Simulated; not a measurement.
An input (PBE (PAW, without spin-orbit coupling)):

Input:
```yaml
crystal:
  lattice:
    - [-1.6509347471, 1.6509347471, 1.6557363826]
    - [1.6509347471, -1.6509347471, 1.6557363826]
    - [1.6605380181, 1.6605380181, -1.6557363826]
  atoms:
    - { symbol: Nb, position: [0, 0, 0] }
basis: { ecutwfc: 420, ecutrho_ratio: 4, xc_grid: 2, fft_grid_basis: typed }
kpoints: { mp_grid: { grid: [28, 28, 28] } }
hamiltonian:
  xc: pbe
  dispersion: none
  pseudopotentials: { kind: paw }
scf: { occupations: { method: fermi_dirac, width: 0.1 }, convergence: { dr2_threshold: 0.0000000001 } }
relax: { f_tol: 0.005, max_steps: 50 }
output: { forces: true, stress: true }
checkpoint: { write: state.ck, write_every: 1000 }
```

Which symmetry and how many k-points will the program report, and about how many plane waves at Γ?

Space group Fmmm (ITA 69) with 8 operations, k-points 3060 of 21952, and 369 plane waves at Γ.

The cells carry an imposed strain or load. Whether these cells are dynamically stable was not tested. The final runs are not spin-polarised. The cell was made from Nb in the bcc (W type) structure (space group Im-3m, No. 229) by this change: tensor shear ε_xy = +0.29 %.
